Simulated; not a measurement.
Input and output of a self-consistent single point for Al2Cu (P1, 3 atoms in the cell) (unnamed code).

Computed with PBEsol, PAW files made with PBE (plane waves; the unnamed code).

```yaml
crystal:
  lattice:
    - [4.10518, 0.00000, 0.00000]
    - [0.00000, 4.10518, 0.00000]
    - [0.00000, 0.00000, 2.89131]
  atoms:
    - { symbol: Al, position: [0.51385, 0.00099, 0.48325] }
    - { symbol: Al, position: [0.97680, 0.52051, 0.50282] }
    - { symbol: Cu, position: [0.00935, 0.97850, 0.01393] }
```

Reference input (self-consistent single point, DFT, LDA (PW92), plane waves, PAW files made with PBE): kpoints.mp_grid.grid = 7 7 10; hamiltonian.xc = lda; hamiltonian.pseudopotentials = {kind: paw} (an earlier, softer set of the program's PAW files); scf.occupations.method = gaussian; scf.occupations.width = 0.1 eV. This run's input differs from it in these lines:

Unnamed-code input:
```diff
@@ -12,3 +12,3 @@
 hamiltonian:
-  xc: lda
+  xc: pbesol
   pseudopotentials: { paw: { folder: ./paw }, kind: paw }
```

Output, abridged:

```
SCF iter   1: F=—  HF=-7641.210702 eV  |F-HF|=—  |Δ(HF+E_count)|=         —  Δρ=3.11e-1  dr2=3.30e1  ethr=3.10e-3  ⟨swp⟩=5.3  Hψ=20230  notcnv=0
all-band conjugate gradients solve this SCF's bands
preconditioner: auto → Kerker (q_TF=auto, 2.441 Å⁻¹)
SCF iter   2: F=—  HF=-7638.494941 eV  |F-HF|=—  |Δ(HF+E_count)|=    2.72e0  Δρ=1.05e-1  dr2=4.60e0  ethr=3.10e-3  ⟨swp⟩=2.0  Hψ=10249  notcnv=0  defer=83
   [... lines left out ...]
SCF iter   6: F=—  HF=-7637.799716 eV  |F-HF|=—  |Δ(HF+E_count)|=   2.70e-4  Δρ=3.26e-4  dr2=8.75e-5  ethr=1.53e-6  ⟨swp⟩=2.0  Hψ=7187  notcnv=0  defer=79
SCF iter   7: F=—  HF=-7637.799691 eV  |F-HF|=—  |Δ(HF+E_count)|=   2.48e-5  Δρ=7.23e-5  dr2=4.15e-6  ethr=3.50e-7  ⟨swp⟩=2.2  Hψ=6093  notcnv=0  defer=79
SCF iter   8: F=—  HF=-7637.799690 eV  |F-HF|=—  |Δ(HF+E_count)|=   1.09e-6  Δρ=3.04e-5  dr2=5.45e-7  ethr=1.66e-8  ⟨swp⟩=2.4  Hψ=6583  notcnv=0  defer=79
SCF iter   9: F=-7637.799690 eV  HF=-7637.799690 eV  |F-HF|=9.96e-9  |Δ(HF+E_count)|=   2.41e-8  Δρ=5.50e-6  dr2=2.64e-8  ethr=4.00e-10  ⟨swp⟩=6.0  Hψ=17305  notcnv=0
SCF 1 converged in 9 iterations: F = -7637.799690 eV  dr2 = 2.64e-8
Free energy (F): -7637.799690 eV
Internal energy: -7637.792942 eV  (E = F + TS)
E sigma→0 (E₀):  -7637.796316 eV
Entropy (-TS):   -0.006748 eV (-2.249 meV/atom)
Fermi energy:    9.056461 eV
--- Forces (eV/Å), atoms counted from 1 ---
  atom   1  Al    -0.46537875     0.21106795     0.24942482
  atom   2  Al     0.30248539    -1.32955169     0.09900195
  atom   3  Cu     0.16287356     1.11848354    -0.34843253
--- Stress (GPa, compression-positive) ---
       -1.370548      -0.358592      -0.110911
       -0.358592      -0.154565      -0.412008
       -0.110911      -0.412008      -1.090531
  P = ⅓ Tr σ = -0.8719 GPa (-8.719 kbar)
  The stress holds the Pulay correction. Without it, at fixed plane waves, as pw.x and ABINIT print it: P = -0.9128 GPa
```

The run converged in 9 iterations. Against the reference run the pressure goes from -3.54 to -0.87 GPa and the largest force goes from 1.249 to 1.367 eV/Å.

The starting cell comes from a database of computed structures (which also holds hypothetical and non-ambient phases and stackings), without a prior relaxation at this level. Its atoms were displaced at random from the sites of space group no. 123. Spin polarisation is off. Forces in this geometry exceed 1 eV/Å. The unnamed code's pressure includes its estimate of the finite-basis (Pulay) stress.

Cost on one core of a shared machine: roughly 50 s.
